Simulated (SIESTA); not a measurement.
Converging the cutoff of the real-space grid: Sn (Imma, 2 atoms in the cell)

```xyz
2
Lattice="-2.9237 2.9237 1.5948 2.9237 -2.9237 1.5948 2.9237 2.9237 -1.5948" Properties=species:S:1:pos:R:3 pbc="T T T"
Sn     2.9237     0.0000     0.8474
Sn     0.0000     0.0000     0.0000
```

Method: GGA PBE, numerical atomic orbitals DZP, PseudoDojo PBE standard norm-conserving potentials (rewritten from UPF to PSML) run with SIESTA.

Base settings: XC.functional = GGA; XC.authors = PBE; potentials = PseudoDojo PBE standard; PAO.BasisSize = DZP; PAO.EnergyShift = 0.01 Ry; MeshCutoff = 400 Ry; kgrid.MonkhorstPack = 4 4 4; OccupationFunction = MP; OccupationMPOrder = 0; ElectronicTemperature = 100 meV.

The second cell is the first with its lattice scaled by 0.98.

The mesh stays at the base's, so the ladder's end is converged at best in this setting alone.

Only quantities that move along the ladder and can be compared are tabulated.

The starting cell has typed, rounded lattice constants, without a prior relaxation at this level. Its lattice was rescaled by up to half a per cent. One atom was moved a little off its site on purpose. Values carry the incompleteness of an atom-centred basis. Without a gap this mesh is coarse (it stands for a supercell whose shortest vector is 13 Å).

```tsv
MeshCutoff	free energy less the last step's (meV/atom)	energy of the compressed cell less the first (meV/atom)	pressure (GPa)
140 Ry (145 Ry used)	-33.79	47.29	2.89
160 Ry (166 Ry used)	-22.72	46.05	2.77
200 Ry (210 Ry used)	-10.99	44.82	2.64
240 Ry (259 Ry used)	-6.10	44.33	2.59
360 Ry (372 Ry used)	-2.19	43.90	2.54
400 Ry (404 Ry used)	-1.68	43.85	2.54
440 Ry (471 Ry used)	-0.98	43.79	2.53
540 Ry (582 Ry used)	-0.48	43.73	2.52
700 Ry (838 Ry used)	-0.09	43.69	2.52
960 Ry (1035 Ry used)	0.00	43.68	2.52
```

Coarsest MeshCutoff that holds the energy of the compressed cell less the first within 2 meV/atom of the last step, with all finer ones: 200 Ry (210 Ry used); the step before is off by 2.4 meV/atom.

Coarsest MeshCutoff that holds the pressure within 0.2 GPa of the last step, with all finer ones: 200 Ry (210 Ry used); the step before is off by 0.25 GPa.

Coarsest MeshCutoff that holds the free energy within 5 meV/atom of the last step, with all finer ones: 360 Ry (372 Ry used); the step before is off by 6.1 meV/atom.

The energy difference between the two cells stays within 1 meV/atom of the last step's from 240 Ry on, the total only from 440 Ry on: much of the error is common to both cells and cancels.

Left out of this page: 3 runs of the series outside the window shown, repeating another row's setting, or not comparable.
